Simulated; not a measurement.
Amorphous cells of O, Zr: the gap between the highest filled and lowest empty level at the zone centre, by PBE and by a single point of HSE06 on the same geometry (PBE, scalar-relativistic without spin-orbit coupling (plane waves to 420 eV, PAW); exact exchange cut at the cells' faces). The networks come from melt-quench runs on the CHGNet potential at compositions and starting densities chosen by hand, with anions pushed apart in the CHGNet dynamics, and DFT then relaxed them. The cells are small and were quenched far faster than real films, so single cells scatter. Defect or tail levels can set these gaps. The rows are the first to finish with both values and no moments.

```csv
cell,PBE gap x (eV),HSE06 gap y (eV)
"A (Zr40O80, 5.53 g/cm3)",3.18,4.69
"B (Zr40O80, 5.53 g/cm3)",3.26,withheld
"C (Zr36O72, 5.28 g/cm3)",3.29,4.80
"D (Zr20O40, 5.73 g/cm3)",3.36,4.89
"E (Zr20O40, 5.67 g/cm3)",3.55,5.08
"F (Zr16O32, 5.23 g/cm3)",3.69,5.24
"G (Zr24O48, 5.57 g/cm3)",3.72,5.27
"H (Zr16O32, 5.35 g/cm3)",3.72,5.28
```

**Question.** Fit a straight line through the 7 full rows and predict the withheld value for B (Zr40O80, 5.53 g/cm3).

**Answer.** Means: x = 3.501, y = 5.036. Slope = Σ(Δx Δy) / Σ(Δx²) = 0.3268 / 0.3015 = 1.08; the r.m.s. residual is 0.006. Prediction: 5.036 + 1.08 × (3.26 − 3.501) = 4.77. The run gave 4.76, 0.01 below the line.
